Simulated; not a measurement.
Base system: KTaO3 in the cubic perovskite structure (space group Pm-3m, No. 221).

```yaml
crystal:
  lattice:
    - [4.02436, 0.00000, 0.00000]
    - [0.00000, 4.02436, 0.00000]
    - [0.00000, 0.00000, 4.02436]
  atoms:
    - { symbol: K, position: [0.00000, 0.00000, 0.00000] }
    - { symbol: Ta, position: [0.50000, 0.50000, 0.50000] }
    - { symbol: O, position: [0.50000, 0.00000, 0.50000] }
    - { symbol: O, position: [0.00000, 0.50000, 0.50000] }
    - { symbol: O, position: [0.50000, 0.50000, 0.00000] }
```

Cartesian axes are those of the cell as printed.

Level of theory: PBE (PAW; 420 eV plane waves; scalar-relativistic without spin-orbit coupling).

Before the change:

Shortest interatomic distance: 2.012 Å
Band gap: 2.16 eV
Smallest direct gap: 2.78 eV

Modification: a pure shear with ε_xy = ε_yx = 0.0033, atoms relaxed at fixed cell.

Problem. Estimate the effect on the shortest interatomic distance.

Solution. The shortest interatomic distance is still 2.012 Å.

Problem. What happens to the band gap?

Solution. The band gap falls by 0.01 eV, from 2.16 eV to 2.15 eV.

Problem. What does the calculation give for the stress after the change?

Solution. The stress (xx, yy, zz, yz, xz, xy; compression positive) is (0.01, 0.01, 0.01, 0.00, 0.00, -0.65) GPa.

Problem. Estimate the effect on the smallest direct gap.

Solution. The smallest direct gap drops by 0.02 eV to 2.76 eV.

Spin-orbit coupling, missing from the scalar runs, can matter with Ta. The cells carry an imposed strain or load. Stability against distortions was not tested.
